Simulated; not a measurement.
Evanescent states of LiTaO3 (R3c, 10 atoms a cell, 10.5 Å³ an atom) along the normal of (001)

Calculation: r2SCAN (plane waves, PAW).

The gap is the functional's own, uncorrected, and κ follows it; spin-orbit coupling is left out. Mid-gap means the computed energy nearest the middle.

Energies count from the valence-band top; κ is the least over a 12×12 mesh across the current.

| E (eV) | κ (1/Å) | where |
|---|---|---|
| 0.10 | 0.213 | off Γ |
| 0.32 | 0.287 | Γ |
| 0.53 | 0.322 | Γ |
| 0.73 | 0.350 | Γ |
| 0.94 | 0.375 | Γ |
| 1.16 | 0.389 | off Γ |
| 1.36 | 0.400 | off Γ |
| 1.57 | 0.408 | off Γ |
| 1.78 | 0.413 | off Γ |
| 2.00 | 0.415 | off Γ |
| 2.21 | 0.413 | off Γ |
| 2.42 | 0.408 | off Γ |
| 2.62 | 0.400 | off Γ |
| 2.83 | 0.389 | off Γ |
| 3.04 | 0.375 | off Γ |
| 3.25 | 0.356 | off Γ |
| 3.46 | 0.332 | off Γ |
| 3.67 | 0.301 | off Γ |
| 3.88 | 0.258 | Γ |
| 4.09 | 0.194 | Γ |
| 4.30 | 0.072 | Γ |

### Question
How thick must the barrier be to attenuate the transmission by 10^8 when the electrodes' Fermi level lies at 2.42 eV, and what attenuation does that film give at 1.57 eV?

### Answer
d = 8 ln 10 / (2 × 0.408) = 22.6 Å. At 1.57 eV it gives 8 × 0.408/0.408 = 8.0 decades.
